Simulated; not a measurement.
TiC, response to strain

Base system: TiC in the rock salt structure (space group Fm-3m, No. 225; a = 4.333 Å; relaxed with 0.1 eV smearing). Axes: x, y, z lie along the cube axes.

Strains are applied to the cell and any free atomic positions relax; under biaxial strain the out-of-plane vector relaxes too.

The values are results of PBE, PAW, 420 eV (spin-orbit coupling left out), not measurements.

Notes on the quantities. pressure: mean of the normal stresses; energy relative to the base: free energy F.

```json
[
 {"change": "base", "pressure": "0.0 GPa", "energy relative to the base": "0 meV/atom", "space group": "Fm-3m (No. 225)"},
 {"change": "biaxial strain +0.21 %, plane normal [001]", "pressure": "-0.8 GPa", "energy relative to the base": "+0.2 meV/atom", "space group": "I4/mmm (No. 139)"},
 {"change": "biaxial strain −2.80 %, plane normal [110]", "pressure": "11.4 GPa", "energy relative to the base": "+29 meV/atom", "space group": "Immm (No. 71)"},
 {"change": "biaxial strain −1.78 %, plane normal [111]", "pressure": "…", "energy relative to the base": "…", "space group": "R-3m (No. 166)"},
 {"change": "isotropic strain +1.33 %", "pressure": "-9.2 GPa", "energy relative to the base": "+12 meV/atom", "space group": "Fm-3m (No. 225)"},
 {"change": "isotropic strain +1.45 %", "pressure": "-9.9 GPa", "energy relative to the base": "+14 meV/atom", "space group": "Fm-3m (No. 225)"},
 {"change": "uniaxial strain ε_xx = −0.92 %", "pressure": "2.4 GPa", "energy relative to the base": "+1.4 meV/atom", "space group": "I4/mmm (No. 139)"},
 {"change": "uniaxial strain ε_xx = −0.83 %", "pressure": "2.2 GPa", "energy relative to the base": "+1.2 meV/atom", "space group": "I4/mmm (No. 139)"},
 {"change": "uniaxial strain ε_zz = −1.73 %", "pressure": "4.7 GPa", "energy relative to the base": "+5.2 meV/atom", "space group": "I4/mmm (No. 139)"},
 {"change": "uniaxial strain ε_zz = −0.92 %", "pressure": "2.4 GPa", "energy relative to the base": "+1.4 meV/atom", "space group": "I4/mmm (No. 139)"}
]
```

Question: What belongs in the blanks?

Answer: 
- biaxial strain −1.78 %, plane normal [111], pressure: 6.8 GPa
- biaxial strain −1.78 %, plane normal [111], energy relative to the base: +11 meV/atom

Stability against distortions to lower symmetry was not tested. All final runs are without spin polarisation.
